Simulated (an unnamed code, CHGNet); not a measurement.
Enthalpy of formation of CsCl-type CsCl: levels of theory against measurement

Reference value: -2.295 eV/atom (measured, 298 K, copied from a table, unchecked, no zero-point or thermal correction; as tabulated in NASA TM-4513).

```csv
level (code),value (eV/atom)
CHGNet 0.3.0,-2.198
LDA (unnamed code),…
PBE (unnamed code),-1.963
PBEsol (unnamed code),-2.008
PBE-D3(BJ) (unnamed code),…
PBE-D4 (unnamed code),-2.067
r²SCAN (unnamed code),-2.248
HSE06 (unnamed code),…
PBE0 (unnamed code),-2.078
```

Q: Fill in the missing entries.

A: 
- LDA (unnamed code), value (eV/atom): -2.174
- PBE-D3(BJ) (unnamed code), value (eV/atom): -2.112
- HSE06 (unnamed code), value (eV/atom): -2.059

Differences against the reference: CHGNet 0.3.0 +0.097 eV/atom, LDA +0.121 eV/atom, PBE +0.332 eV/atom, PBEsol +0.287 eV/atom, PBE-D3(BJ) +0.183 eV/atom, PBE-D4 +0.228 eV/atom, r²SCAN +0.047 eV/atom, HSE06 +0.236 eV/atom, PBE0 +0.217 eV/atom.

Leaving aside CHGNet 0.3.0 (doubt noted below): Of the ranked levels r²SCAN (+0.047 eV/atom) comes nearest. Among them PBE (+0.332 eV/atom) misses by most. All 8 levels lie above the reference.

The measured value isn't corrected to a static lattice, so vibrations enter the comparison.  Density-functional levels without +SOC have no spin–orbit coupling, which shifts binding energies of heavy elements. CHGNet 0.3.0: a reference is a gas molecule, outside the model's training data. CHGNet 0.3.0: the energies of CHGNet 0.3.0 can hold anion corrections fitted to measured formation enthalpies. HSE06, PBE0: exact exchange on metals is sensitive to the k mesh and can open a false gap. Values are at the level's own relaxed cell; PBE0 at the r²SCAN cell. The unnamed code's density-functional and Hartree–Fock values are scalar-relativistic unless marked +SOC, with PAW data made under PBE.

Machine-learned potentials (CHGNet 0.3.0) are trained on DFT data: a solid inside that data is no test of them.

Differences are worked out from the printed values.
